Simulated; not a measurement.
Input for Al-slab alone, frozen as in the stack:

Input:
```yaml
crystal:
  lattice:
    - [2.667518936, 0.0, 0.0]
    - [-1.333759468, 2.310139164, 0.0]
    - [0.0, 0.0, 33.618]
  atoms:
    - { symbol: Al, position: [0.333333333, 0.666666667, 0.520793342] }
    - { symbol: Al, position: [0.0, 0.0, 0.591716582] }
    - { symbol: Al, position: [0.666666667, 0.333333333, 0.663682] }
    - { symbol: Al, position: [0.333333333, 0.666666667, 0.736561295] }
  symmetry: { detect: true }
basis:
  ecutwfc: 420
  ecutrho_ratio: 4
  xc_grid: 2
kpoints:
  mp_grid: { grid: [18, 18, 1] }
hamiltonian:
  xc: pbe
  dispersion: d3bj
  pseudopotentials: { kind: paw }
scf:
  n_extra_bands: 12
  occupations: { method: fermi_dirac, width: 0.05 }
output:
  forces: true
  eigenvalues: true
efield:
  axis: 3
  dipole_correction: true
```

Level of theory: PBE+D3(BJ) (plane waves to 420 eV, PAW). Scalar-relativistic, without spin–orbit coupling. Its k-point mesh 18×18×1, Fermi–Dirac width 0.05 eV. A dipole correction is on.

Problem. What does the end of the output print (band table and long remarks left out, numbers rounded to eight decimals)?

Solution. 
```
SCF converged after 7 iterations
an eigenvalue changed by more than its tolerance at an iteration that met the thresholds in force, so the SCF went on 1 time …
Free energy (F): -2150.236101 eV
Harris-Foulkes:  -2150.236101 eV  (|F-HF|=4.64e-9)
Internal energy: -2150.219715 eV  (E = F + TS)
E sigma→0 (E₀):  -2150.227908 eV
Entropy (-TS):   -0.016386 eV (-4.096 meV/atom)
Fermi energy:    -0.255713 eV
Dipole field:    D = 0.000009 V/Å  (p = 0.000010 e·Å, saw-weighted, corrected)
Work function:   Φ+ = 4.0477 eV   Φ− = 4.0480 eV
Levels:          The Fermi level and band energies are counted from a zero that moves with the ramp; work functions are not
--- Per-component energies (eV) ---
  E_band       = -56.521181
  E_kinetic    = 94.653652
  E_local      = -6006.378246  (includes V_loc(G=0)·N_el)
  E_nonlocal   = 42.994963
  E_hartree    = 2972.262509
  E_xc         = -159.873537
  E_vxc        = -116.937588  (∫ρ·V_xc dr)
  E_paw        = -1870.187286  (= ΣΔE_a)
  E_vpaw       = -15.379194  (= ΣTr[D̂ρ^β])
  E_aug_tail   = -0.000009  (compensation charges beyond the density's cutoff)
  E_efield     = 0.000000  (sawtooth field / dipole correction)
  E_vefield    = 0.000002  (∫n·V_field dr)
  E_ewald      = 2777.452339
  E_disp       = -1.144100  (pairwise vdW)
  E_smearing   = -0.016386  (= −TS)
  E_closure    = 0.000000  (closes the sum)
  Σ components = -2150.236101   (vs F -2150.236101, Δ=0.00e0)
--- Forces (eV/Å), atoms counted from 1 ---
  atom   1  Al     0.00000000     0.00000000    -0.18689966
  atom   2  Al     0.00000000     0.00000000     0.14694569
  atom   3  Al    0.00000000    0.00000000     0.02494407
  atom   4  Al    0.00000000    0.00000000     0.01501400
  max |Σ_I F_I| component: 4.09e-6 eV/Å
```

Cost: very roughly 11 core-seconds.
